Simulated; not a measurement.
**A computed series for Mg: point defects**

Take a 16-atom supercell of Mg in the hcp (Mg type) structure (space group P6_3/mmc, No. 194; a = 3.186 Å, c = 5.223 Å) at its relaxed geometry as the base.

One neutral defect a cell, atoms relaxed at fixed cell.

Calculations: PBE (PAW, no SOC), earlier PAW set.

```json
[
 {"variant": "perfect supercell", "largest displacement of a host atom from its site in the perfect cell": "–", "pressure": "0.0 GPa"},
 {"variant": "Si on a Mg site, symmetric start", "largest displacement of a host atom from its site in the perfect cell": "0.07 Å", "pressure": "-1.3 GPa"},
 {"variant": "Sc on a Mg site", "largest displacement of a host atom from its site in the perfect cell": "?", "pressure": "?"},
 {"variant": "Al on a Mg site, symmetric start", "largest displacement of a host atom from its site in the perfect cell": "0.04 Å", "pressure": "-0.8 GPa"},
 {"variant": "Mg interstitial (started 1.92 Å from the nearest host atom), symmetric start", "largest displacement of a host atom from its site in the perfect cell": "0.86 Å", "pressure": "3.9 GPa"},
 {"variant": "Mg vacancy, symmetric start", "largest displacement of a host atom from its site in the perfect cell": "0.02 Å", "pressure": "-0.6 GPa"}
]
```

Question: Some entries are withheld; estimate them.

Answer: 
- Sc on a Mg site, largest displacement of a host atom from its site in the perfect cell: 0.03 Å
- Sc on a Mg site, pressure: 0.2 GPa

In so small a cell the defect repeats every few ångströms: this is an ordered compound, not a dilute defect. Defects with a symmetric start kept the site's symmetry and may sit on a saddle; the others started slightly shaken. All final runs are without spin polarisation.
